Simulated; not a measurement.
Solutes at Σ11 (113) [1-10] symmetric tilt in Si (diamond structure). One solute atom a bicrystal cell (high coverage), four sites 0.7 to 2.3 Å from a boundary against the site farthest from both (5.6 Å); the lowest of the four is given, negative where the solute is drawn in.

Candidates: one Si atom replaced by Sb; one Si atom replaced by Al; one Si atom replaced by Ga; one Si atom replaced by Ge. No spin-orbit coupling.

Rank these by segregation energy (lowest first), as PBE gives it.

one Si atom replaced by Sb (-0.69 eV), one Si atom replaced by Al (-0.24 eV), one Si atom replaced by Ga (-0.16 eV), one Si atom replaced by Ge (-0.034 eV)
